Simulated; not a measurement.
Consider BP in the zinc blende structure (space group F-43m, No. 216; a = 4.5484 Å). Axes: x, y, z lie along the cube axes.

All numbers come from PBE, without spin-orbit coupling.

Strains are applied to the cell and any free atomic positions relax.

One change was made to it. Results:

```json
[
 {"quantity": "energy relative to the base (free energy F)", "base": "0 meV/atom", "after": "+11 meV/atom"},
 {"quantity": "valence-band top at Γ (three highest levels, from the VBM)", "base": "0.00, 0.00, 0.00 eV", "after": "0.00, -0.19, -0.33 eV"},
 {"quantity": "band gap", "base": "1.25 eV", "after": "0.89 eV"}
]
```

Which change produced these results?
(A) tensor shear ε_xy = +0.86 %
(B) tensor shear ε_xy = +1.43 %
(C) tensor shear ε_xy = +2.00 %
(D) tensor shear ε_xy = +1.14 %
(E) tensor shear ε_xy = +0.29 %

C, tensor shear ε_xy = +2.00 %. For comparison, the band gap in the other runs: tensor shear ε_xy = +1.43 % gives 1.04 eV; tensor shear ε_xy = +1.14 % gives 1.10 eV; tensor shear ε_xy = +0.86 % gives 1.15 eV; tensor shear ε_xy = +0.29 % gives 1.22 eV.

No phonon test of stability was made.
